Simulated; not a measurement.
Consider Ba in the bcc (W type) structure (space group Im-3m, No. 229; a = 4.8819 Å; relaxed with 0.1 eV smearing). Axes: x, y, z lie along the cube axes.

All numbers come from PBEsol, no spin-orbit coupling.

The change: the cell is compressed by 3.00 % along z with no lateral relaxation, atoms relaxed at fixed cell.

Task: Predict the stress tensor and what it implies for the stiffness.

Result: Stress of the strained cell less that of the base (GPa, compression positive):
```
    0.2     0.0     0.0
    0.0     0.2     0.0
    0.0     0.0     0.4
```

Then −Δσ_ii/ε with ε = -0.0300 gives secant stiffness values (nonlinear terms included at this strain): C33 ≈ 14 GPa.

No phonon test of stability was made.
